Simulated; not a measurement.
A periodic model of liquid or glassy (it is in mid-quench) silicon nitride (Si24N32): The frame is taken from the quench, at a set temperature of 2392 K (mean kinetic temperature of the ramp that ends there 2370 K), run with the CHGNet potential and a short-range wall. N atoms were pushed apart under 1.9 Å during the dynamics, to hinder bonds among them. The volume is set by the preparation, not predicted. It is a model cell: composition and starting density were chosen by hand, and all elements were melted together. The stretch lasted under a few ps.

```
CELL_PARAMETERS angstrom
      8.46068     0.00000     0.00000
      0.00000     8.46068     0.00000
      0.00000     0.00000     8.46068
ATOMIC_POSITIONS crystal
  Si 0.57359 0.22668 0.82617
  Si 0.52867 0.85923 0.80039
  Si 0.77055 0.58707 0.47375
  Si 0.51229 0.11077 0.06594
  Si 0.46296 0.41265 0.51972
  Si 0.36409 0.05315 0.59207
  Si 0.45054 0.52873 0.81258
  Si 0.47023 0.45114 0.24441
  Si 0.52179 0.77411 0.44965
  Si 0.70835 0.26449 0.27900
  Si 0.16253 0.89446 0.38941
  Si 0.20708 0.75352 0.70887
  Si 0.92405 0.47324 0.16995
  Si 0.58279 0.74221 0.07531
  Si 0.04266 0.97563 0.80710
  Si 0.88483 0.16124 0.98563
  Si 0.19922 0.29048 0.90458
  Si 0.83315 0.63793 0.86527
  Si 0.22368 0.28063 0.41959
  Si 0.04662 0.80980 0.03848
  Si 0.06535 0.42990 0.69656
  Si 0.13532 0.60435 0.35272
  Si 0.98642 0.14908 0.49620
  Si 0.74665 0.98312 0.54803
  N  0.15038 0.08221 0.37939
  N  0.62050 0.73750 0.27809
  N  0.24384 0.43212 0.78219
  N  0.50446 0.23184 0.22201
  N  0.83670 0.27823 0.15434
  N  0.88169 0.51339 0.67800
  N  0.22665 0.41120 0.23694
  N  0.11754 0.72210 0.52018
  N  0.11360 0.38648 0.06685
  N  0.64224 0.42342 0.41332
  N  0.37067 0.55429 0.40132
  N  0.91998 0.56234 0.34399
  N  0.46209 0.90012 0.02845
  N  0.68784 0.15613 0.96129
  N  0.92477 0.04853 0.66188
  N  0.12331 0.78637 0.20851
  N  0.97254 0.98562 0.00743
  N  0.67186 0.78214 0.59867
  N  0.87586 0.65415 0.05416
  N  0.48065 0.56433 0.04934
  N  0.56617 0.05326 0.68352
  N  0.57215 0.40451 0.74470
  N  0.80060 0.12414 0.40479
  N  0.41276 0.22237 0.94442
  N  0.23415 0.96155 0.73965
  N  0.65713 0.71354 0.89389
  N  0.36713 0.90728 0.45687
  N  0.00130 0.23457 0.85367
  N  0.39204 0.72689 0.71915
  N  0.40215 0.23517 0.51361
  N  0.04064 0.74362 0.81322
  N  0.07968 0.31488 0.54182
```

Calculation: PBE, scalar-relativistic without spin-orbit coupling (plane waves to 420 eV, PAW). Sampling: one k-point at (1/4, 1/4, 1/4); Fermi-Dirac width 0.1 eV; no spin polarisation.

Task: What static pressure (without the ions' kinetic part) does the frame have on this sampling and cutoff?

Result: 8.77 GPa

Task: Give the DFT forces beside those of the CHGNet potential, and the mean absolute difference of the components.

Result: 
| atom | Fx | Fy | Fz | Fx CHGNet | Fy CHGNet | Fz CHGNet |
|---|---|---|---|---|---|---|
| Si1 | -1.28 | -0.21 | -3.34 | -0.96 | -0.76 | -1.83 |
| Si2 | 1.30 | -0.30 | 1.52 | 0.52 | -0.32 | 1.73 |
| Si3 | 0.46 | -0.23 | 1.52 | 0.49 | -0.26 | 1.49 |
| Si4 | -0.51 | -3.71 | 0.83 | 0.28 | -3.13 | 0.07 |
| Si5 | 3.89 | 3.47 | 4.25 | 2.61 | 1.80 | 2.25 |
| Si6 | 1.24 | -0.69 | 1.20 | 0.75 | -0.49 | 1.10 |
| Si7 | -3.64 | 3.73 | 4.43 | -3.64 | 3.51 | 4.21 |
| Si8 | -2.05 | 1.05 | -5.56 | -1.48 | 0.96 | -3.08 |
| Si9 | -0.88 | -0.74 | -2.31 | -1.55 | -0.32 | -1.58 |
| Si10 | -5.97 | -2.60 | 7.20 | -5.07 | -1.65 | 5.30 |
| Si11 | 2.37 | -4.65 | -1.09 | 1.78 | -4.54 | -0.93 |
| Si12 | -2.73 | 1.49 | -3.58 | -2.48 | 1.23 | -2.61 |
| Si13 | 1.29 | -0.89 | -4.93 | 0.73 | -0.42 | -3.79 |
| Si14 | -1.52 | -1.57 | 4.05 | -0.95 | -0.97 | 3.19 |
| Si15 | -0.36 | 1.25 | -1.02 | -0.35 | 1.00 | -0.31 |
| Si16 | -2.06 | 1.34 | 3.48 | -1.89 | 0.67 | 2.66 |
| Si17 | 0.94 | -1.60 | 5.56 | 0.89 | -1.80 | 3.29 |
| Si18 | 2.75 | -1.57 | -4.76 | 2.62 | -1.06 | -4.18 |
| Si19 | 1.70 | -1.41 | -5.03 | 1.43 | -1.50 | -3.16 |
| Si20 | -3.19 | -4.24 | -0.57 | -2.95 | -3.14 | -1.15 |
| Si21 | -3.86 | 0.21 | 0.94 | -2.64 | -0.30 | 0.94 |
| Si22 | 0.49 | -0.40 | -1.10 | 0.41 | 0.08 | -1.14 |
| Si23 | -2.33 | -2.20 | -0.69 | -0.95 | -1.61 | -0.29 |
| Si24 | 0.16 | 0.66 | 2.20 | 0.13 | 0.73 | 2.31 |
| N25 | -2.44 | 5.15 | 0.84 | -2.54 | 4.14 | 0.56 |
| N26 | 0.44 | 0.49 | 1.00 | 0.78 | 0.16 | 1.10 |
| N27 | 1.99 | 3.33 | -2.19 | 2.10 | 3.31 | -1.38 |
| N28 | 2.76 | 1.21 | 2.16 | 2.20 | 1.42 | 2.41 |
| N29 | 6.31 | 4.35 | -3.85 | 5.93 | 3.31 | -3.17 |
| N30 | -1.37 | 1.93 | 1.51 | -1.49 | 1.95 | 1.30 |
| N31 | -1.81 | 0.36 | 0.12 | -2.71 | 0.12 | -1.93 |
| N32 | 0.66 | 1.41 | -0.57 | 0.34 | 1.03 | -0.95 |
| N33 | 0.56 | 0.69 | 3.97 | 1.06 | 1.04 | 5.47 |
| N34 | 0.82 | -0.10 | -1.76 | 0.79 | 0.51 | -0.72 |
| N35 | 0.50 | 1.18 | 1.80 | 0.80 | 1.52 | 1.81 |
| N36 | 2.52 | -0.81 | 0.58 | 1.71 | -0.54 | 0.92 |
| N37 | 1.32 | 2.77 | -1.50 | 1.18 | 2.36 | -1.79 |
| N38 | 0.96 | -2.18 | -0.28 | 0.42 | -1.93 | -0.30 |
| N39 | -2.55 | -2.68 | -2.32 | -2.26 | -2.32 | -2.72 |
| N40 | 3.08 | -1.18 | 5.85 | 2.74 | -0.94 | 4.96 |
| N41 | 0.38 | -0.05 | -1.35 | 0.39 | 0.41 | -1.07 |
| N42 | 0.38 | 0.98 | -2.44 | 0.91 | -0.41 | -2.83 |
| N43 | 2.73 | -2.31 | 2.47 | 2.76 | -1.84 | 2.02 |
| N44 | -0.84 | -2.22 | 0.82 | -1.26 | -2.34 | 0.32 |
| N45 | -0.66 | -1.19 | 0.64 | -0.23 | -0.86 | 0.67 |
| N46 | 2.09 | -1.09 | -3.72 | 1.44 | -0.32 | -4.26 |
| N47 | -0.79 | -0.52 | 0.70 | -0.52 | -0.74 | 0.69 |
| N48 | -6.02 | 0.93 | -2.77 | -5.32 | 0.81 | -2.72 |
| N49 | -0.10 | 2.30 | -0.85 | -0.24 | 2.29 | -0.46 |
| N50 | -0.97 | 3.14 | -4.00 | -1.31 | 2.64 | -3.42 |
| N51 | 0.98 | -0.82 | -1.31 | 1.18 | -0.63 | -1.44 |
| N52 | 4.31 | 2.46 | -2.96 | 4.00 | 2.15 | -2.12 |
| N53 | 4.75 | -4.52 | 2.37 | 4.59 | -4.35 | 1.64 |
| N54 | -3.61 | -2.40 | -0.08 | -3.10 | -2.11 | 0.12 |
| N55 | -1.59 | 2.60 | 4.36 | -1.37 | 1.67 | 3.80 |
| N56 | -0.99 | 0.61 | -0.46 | -0.69 | 0.77 | -1.00 |
(forces in eV/Å)
Mean absolute difference 0.485 eV/Å against an r.m.s. DFT component of 2.54 eV/Å.
